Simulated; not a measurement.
# Os: response to strain

Start from Os in the hcp (Mg type) structure (space group P6_3/mmc, No. 194; relaxed with 0.1 eV smearing).

```xyz
2
Lattice="2.7543 0.0000 0.0000 -1.3772 2.3853 0.0000 0.0000 0.0000 4.3474" Properties=species:S:1:pos:R:3 pbc="T T T"
Os     1.3772     0.7951     3.2605
Os     0.0000     1.5902     1.0868
```

Cartesian axes are those of the cell as printed.

Strains are applied to the cell and any free atomic positions relax.

Method: PBE, PAW, 420 eV (spin-orbit coupling left out).

Candidates:
(a) uniaxial strain ε_zz = +2.00 %
(b) uniaxial strain ε_zz = +1.00 %
(c) uniaxial strain ε_zz = −1.50 %

Notes on the quantities. energy relative to the base: free energy F.

Question: Order them by energy relative to the base, lowest first.

Answer: (b) uniaxial strain ε_zz = +1.00 % (+3.5 meV/atom), (c) uniaxial strain ε_zz = −1.50 % (+8.5 meV/atom), (a) uniaxial strain ε_zz = +2.00 % (+14 meV/atom)

Whether these cells are dynamically stable was not tested. The final runs are not spin-polarised.
